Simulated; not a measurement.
How far PBE and PBEsol part for ZnCu2SnSe4, Sn → Ti

The reference is ZnCu2SnSe4 (space group I-4, No. 82; a = 5.764 Å, c = 11.526 Å).

(Cell as relaxed with PBE.)

Levels (PAW, earlier PAW set): PBE (420 eV, scalar-relativistic without spin-orbit coupling); PBEsol (420 eV, without spin-orbit coupling).

Each level relaxes its own structure.

```tsv
base	PBE	PBEsol
volume per atom	23.93 Å³	22.65 Å³
lattice parameter a	576.4 pm	565.8 pm
band gap	zero	zero
```

Modification: full substitution Sn → Ti, then cell and atoms are relaxed.

```csv
quantity,PBE,PBEsol
electron mass,"0.47 mₑ along k, 1.0 mₑ across (at M)","0.45 mₑ along k, 0.98 mₑ across (at M)"
smallest direct gap,0.88 eV,0.91 eV
lattice parameter a,566.0 pm,555.8 pm
band gap,0.55 eV,0.55 eV
```

PBE's smallest direct gap lies 0.03 eV below PBEsol's; PBE's lattice parameter a lies 10.2 pm above PBEsol's (1.8 %); the two agree on the band gap. Neither level is exact; PBEsol is the comparison here, not a measurement.

Effective masses come from finite differences of ±0.01 Å⁻¹. Along k means along the line from Γ to the band edge. Stability against distortions was not tested. As relaxed here, TiZnCu2Se4 is a hypothetical phase, not in the database extracts checked. All final runs are without spin polarisation. Gaps under 0.05 eV, about the width of the smearing, are given as zero. The zero or small gap of ZnCu2SnSe4 can change with the level of theory.
